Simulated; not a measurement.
## How far PBE and r2SCAN part for Eu, 3 layers

Take Eu in the bcc (W type) structure (space group Im-3m, No. 229; a = 4.381 Å; ferromagnetic) as the base. Axes: x, y, z lie along the cube axes.

(Cell as relaxed with PBE.)

Levels (PAW, earlier PAW set): PBE (420 eV, scalar-relativistic without spin-orbit coupling); r2SCAN (500 eV, spin-orbit coupling left out).

Each level relaxes its own structure.

```json
[
 {"base": "volume per atom", "PBE": "42.04 Å³", "r2SCAN": "44.06 Å³"},
 {"base": "lattice parameter a", "PBE": "8.278 bohr", "r2SCAN": "8.409 bohr"},
 {"base": "band gap", "PBE": "zero", "r2SCAN": "zero"},
 {"base": "largest site moment", "PBE": "7.01 μB", "r2SCAN": "7.32 μB"}
]
```

Perturbation: a free-standing slab of 3 layers (3 atoms, 1 a layer) is cut normal to [110], with 15 Å of vacuum and the in-plane cell held at bulk.

| quantity | PBE | r2SCAN |
|---|---|---|
| largest site moment | 7.07 μB | ___ |
| band gap | zero | ___ |
| magnetic state | ferromagnetic | ___ |
| excess energy per area of both faces (slab less bulk energy over the cell's area: twice a surface energy) (uncertain by up to 0.04 J/m²) | 1.04 J/m² | ___ |
| shortest interatomic distance | 7.069 bohr | ___ |

Q: What does r2SCAN give?

A: 
- largest site moment, r2SCAN: 7.30 μB
- band gap, r2SCAN: zero
- magnetic state, r2SCAN: ferromagnetic
- excess energy per area of both faces (slab less bulk energy over the cell's area: twice a surface energy) (uncertain by up to 0.04 J/m²), r2SCAN: 1.04 J/m²
- shortest interatomic distance, r2SCAN: 7.195 bohr

PBE's largest site moment lies 0.23 μB below r2SCAN's; PBE's shortest interatomic distance lies 0.126 bohr below r2SCAN's (1.8 %); the two agree on the band gap, magnetic state and excess energy per area of both faces. Neither level is exact; r2SCAN is the comparison here, not a measurement.

The magnetic state is the one reached from the starting moments; the real material's order can differ, and small cells can't hold many antiferromagnetic ones. The state of the 4f shell was not checked for lower solutions. The excess energy carries the mismatch between the slab's and the bulk's meshes. Stability against distortions was not tested.
